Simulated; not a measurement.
Start of a relaxation of MoSe2 on BP-ML (MoSe2 trigonal-prismatic (1H); BP-ML is planar boron phosphide; BP-ML a predicted or substrate-bound sheet, here free; layers strained to one cell):

```yaml
crystal:
  lattice:
    - [3.20577, 0.00000, 0.00000]
    - [-1.60289, 2.77628, 0.00000]
    - [0.00000, 0.00000, 24.69000]
  atoms:
    - { symbol: B, position: [0.33333, 0.66667, 0.36452] }
    - { symbol: P, position: [0.66667, 0.33333, 0.36452] }
    - { symbol: Se, position: [0.33333, 0.66667, 0.50020] }
    - { symbol: Mo, position: [0.00000, 0.00000, 0.56784] }
    - { symbol: Se, position: [0.33333, 0.66667, 0.63548] }
```

Method: PBE+D3(BJ) (plane waves to 420 eV, PAW). Scalar-relativistic, without spin–orbit coupling; the runs are not spin-polarised. Its k-point mesh 12×12×1, Fermi–Dirac width 0.01 eV. A dipole correction is on.

Held fixed: the whole cell; free forces relaxed under 0.012 eV/Å.

**Question.** What does it relax into, and how much energy is released?

**Answer.** The energy falls by 0.027 eV, and the end has space group P3m1, which the start had and the run cannot lower; the largest move of an atom within the cell is 0.135 Å (B1).

```yaml
crystal:
  lattice:
    - [3.20577, 0.00000, 0.00000]
    - [-1.60289, 2.77628, 0.00000]
    - [0.00000, 0.00000, 24.69000]
  atoms:
    - { symbol: B, position: [0.33333, 0.66667, 0.35905] }
    - { symbol: P, position: [0.66667, 0.33333, 0.35908] }
    - { symbol: Se, position: [0.33333, 0.66667, 0.50254] }
    - { symbol: Mo, position: [0.00000, 0.00000, 0.57146] }
    - { symbol: Se, position: [0.33333, 0.66667, 0.64043] }
```
